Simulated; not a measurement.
CaF2: response to strain

Start from CaF2 in the fluorite structure (space group Fm-3m, No. 225; a = 5.4204 Å). Axes: x, y, z lie along the cube axes.

Strains are applied to the cell and any free atomic positions relax; under biaxial strain the out-of-plane vector relaxes too.

Calculations: PBEsol (PAW, spin-orbit coupling left out), earlier PAW set.

Candidates:
(a) strain tensor (xx, yy, zz, yz, xz, xy) = (−0.72, −1.12, +0.56, +0.21, +0.55, +0.66) %
(b) strain tensor (xx, yy, zz, yz, xz, xy) = (+2.36, +1.13, −1.02, +0.39, +0.18, −0.64) %
(c) biaxial strain −1.45 %, plane normal [001], relaxed out of plane
(d) uniaxial strain ε_yy = −1.31 %

Notes on the quantities. energy relative to the base: free energy F.

Order them by energy relative to the base, highest first.

(b) strain tensor (xx, yy, zz, yz, xz, xy) = (+2.36, +1.13, −1.02, +0.39, +0.18, −0.64) % (+5.2 meV/atom), (c) biaxial strain −1.45 %, plane normal [001], relaxed out of plane (+3.3 meV/atom), (a) strain tensor (xx, yy, zz, yz, xz, xy) = (−0.72, −1.12, +0.56, +0.21, +0.55, +0.66) % (+1.8 meV/atom), (d) uniaxial strain ε_yy = −1.31 % (+1.2 meV/atom)

No phonon test of stability was made.
